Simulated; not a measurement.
Base system: SiC in the wurtzite structure (space group P6_3mc, No. 186; a = 3.076 Å, c = 5.048 Å). Axes: x lies along a and z along c of the hexagonal cell.

Computed with PBEsol/PAW, without spin-orbit coupling.

For the base:

The band gap comes out as 2.12 eV.

Now apply this change: tensor shear ε_yz = +3.48 % (engineering shear γ = 0.0696); the atoms relax in the strained cell.

Q: How does this affect the largest internal atomic displacement?

A: The largest internal atomic displacement comes out as 0.016 Å.

Q: Predict the new band gap.

A: The band gap drops by 0.199 eV to 1.93 eV.

Gaps are read on the SCF mesh and a high-symmetry path. No phonon test of stability was made.
